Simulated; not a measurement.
The reference is a 16-atom supercell of ZrC in the rock salt structure (space group Fm-3m, No. 225; a = 4.7087 Å) at its relaxed geometry.

(Cell as relaxed with PBE.)

Levels (PAW): PBE (420 eV, no SOC); r2SCAN (500 eV, spin-orbit coupling left out).

Each level relaxes its own structure.

It is then changed as follows: a neutral C vacancy, atoms relaxed at fixed cell, starting from a slightly rattled geometry.

```csv
quantity,PBE,r2SCAN
largest displacement of a host atom from its site in the perfect cell,0.05 Å,[?]
pressure,-0.1 GPa,[?]
```

Q: Predict the r2SCAN column.

A: 
- largest displacement of a host atom from its site in the perfect cell, r2SCAN: 0.06 Å
- pressure, r2SCAN: -0.2 GPa

The two levels agree closely: the differences are one step of the last printed digit, too small to be read as an effect of the functional on this k-point mesh (6×6×6) and from a rattled start. Neither level is exact; r2SCAN is the comparison here, not a measurement.

In so small a cell the defect repeats every few ångströms: this is an ordered compound, not a dilute defect. The final runs are not spin-polarised.
